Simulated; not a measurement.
```
CELL_PARAMETERS angstrom
      4.37461    -0.00087    -0.03240
     -2.18707     3.78808     0.12603
      0.49472     0.56813    24.49894
ATOMIC_POSITIONS crystal
  C  0.68802 0.75597 0.02140
  C  0.09265 0.97536 0.02340
  C  0.88464 0.54427 0.02073
  C  0.55624 0.73872 0.08183
  C  0.19776 0.06145 0.08236
  C  0.87743 0.41777 0.08133
  C  0.87011 0.72935 0.10773
  C  0.53941 0.06607 0.10055
  C  0.20568 0.40018 0.10071
  C  0.85551 0.70868 0.16834
  C  0.52336 0.04366 0.16561
  C  0.18979 0.37735 0.16569
  C  0.18611 0.70285 0.18757
  C  0.85117 0.03766 0.18754
  C  0.51613 0.36778 0.18759
  C  0.17069 0.68149 0.25076
  C  0.83594 0.01606 0.25079
  C  0.50116 0.34661 0.25081
  C  0.49754 0.67427 0.27184
  C  0.16394 0.00714 0.27185
  C  0.83108 0.34138 0.27184
  C  0.48231 0.65292 0.33504
  C  0.14870 0.98579 0.33503
  C  0.81585 0.32003 0.33503
  C  0.80920 0.64579 0.35614
  C  0.47853 0.98055 0.35606
  C  0.14389 0.31103 0.35606
  C  0.79374 0.62441 0.41936
  C  0.46349 0.95939 0.41928
  C  0.12859 0.28941 0.41929
  C  0.12432 0.61762 0.43854
  C  0.78950 0.95040 0.44119
  C  0.45677 0.28389 0.44127
  C  0.10951 0.59715 0.49915
  C  0.77321 0.92870 0.50617
  C  0.44104 0.26229 0.50633
  C  0.42464 0.58922 0.52555
  C  0.10138 0.91009 0.52450
  C  0.78248 0.26826 0.52506
  C  0.29657 0.56158 0.58615
  C  0.07369 0.77098 0.58345
  C  0.88836 0.36521 0.58550
  Mo 0.74171 0.65922 0.65908
  Mo 0.43712 0.01315 0.64363
  Mo 0.38572 0.94415 0.74683
  Mo 0.07220 0.29783 0.70830
  Mo 0.03485 0.25337 0.82254
  Mo 0.70744 0.59669 0.78442
  Mo 0.69404 0.55951 0.89850
  Mo 0.36209 0.90679 0.86004
  Mo 0.37085 0.88095 0.96326
  Mo 0.02568 0.22952 0.94782
```

The first 42 atoms are the substrate (C-dia), the rest the film (Mo).

Calculation: PBE (plane waves to 420 eV, PAW). No spin–orbit coupling; the runs are not spin-polarised; PBE gaps are too small against experiment. Its k-point mesh 7×7×1, Fermi–Dirac width 0.05 eV.

### Question
Describe the bonding at the interfaces and give the barriers.

### Answer
A periodic stack without vacuum, bcc Mo (1 1 1) on diamond (1 1 1) (film strained to the substrate, atoms relaxed): substrate slab C42, film Mo10, surface cells [[1, 1], [-2, 1]] and [[1, -1], [0, 1]], film strained by -2.1 and -2.1 %, faces C/C and Mo/Mo. Both diamond faces are the cut that leaves each outermost C a single bond to the layer beneath, not the usual cleavage face with one dangling bond per atom. On relaxing, these outermost atoms have joined into C3 trimers, which bond to the Mo. The barriers hold for this termination.
- interface area: 16.6 Å²
- period: 24.48 Å
- gaps between the outermost planes at the two interfaces: 1.41 and 1.41 Å
- C–Mo contacts across the interfaces within 1.22 times the sum of covalent radii: 12, mean 2.32 Å
- hole barrier (PBE): 0.44 eV
- electron barrier (PBE): 3.69 eV
